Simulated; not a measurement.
Take BaBrF in the PbFCl type structure (space group P4/nmm, No. 129; a = 4.493 Å, c = 7.495 Å; a model cell) as the base. Axes: x, y, z lie along a, b, c of the conventional cell.

(Cell as relaxed with PBE-D3(BJ).)

Levels (PAW): PBE-D3(BJ) (420 eV, spin-orbit coupling left out); PBEsol-D3(BJ) (420 eV, no spin-orbit coupling).

Each level relaxes its own structure.

```json
[
 {"base": "volume per atom", "PBE-D3(BJ)": "25.22 Å³", "PBEsol-D3(BJ)": "23.62 Å³"},
 {"base": "lattice parameter a", "PBE-D3(BJ)": "449.3 pm", "PBEsol-D3(BJ)": "440.9 pm"},
 {"base": "band gap", "PBE-D3(BJ)": "4.81 eV", "PBEsol-D3(BJ)": "4.59 eV"}
]
```

Modification: the cell is stretched by 2.74 % along x with no lateral relaxation, atoms relaxed at fixed cell.

```json
[
 {"quantity": "shortest interatomic distance", "PBE-D3(BJ)": "266.4 pm", "PBEsol-D3(BJ)": "___"},
 {"quantity": "electron mass", "PBE-D3(BJ)": "0.46 mₑ along x, 0.43 mₑ along y, 0.96 mₑ along z (at Γ)", "PBEsol-D3(BJ)": "___"},
 {"quantity": "energy relative to the base (free energy F)", "PBE-D3(BJ)": "+3.7 meV/atom", "PBEsol-D3(BJ)": "___"}
]
```

Q: Predict the PBEsol-D3(BJ) column.

A: 
- shortest interatomic distance, PBEsol-D3(BJ): 261.3 pm
- electron mass, PBEsol-D3(BJ): 0.43 mₑ along x, 0.40 mₑ along y, 0.90 mₑ along z (at Γ)
- energy relative to the base (free energy F), PBEsol-D3(BJ): +4.0 meV/atom

PBE-D3(BJ)'s shortest interatomic distance lies 5.05 pm above PBEsol-D3(BJ)'s (1.9 %); PBE-D3(BJ)'s energy relative to the base lies 0.4 meV/atom below PBEsol-D3(BJ)'s. Neither level is exact; PBEsol-D3(BJ) is the comparison here, not a measurement.

The cells carry an imposed strain or load. Masses are band curvatures over ±0.01 Å⁻¹ around the edge. No phonon test of stability was made.
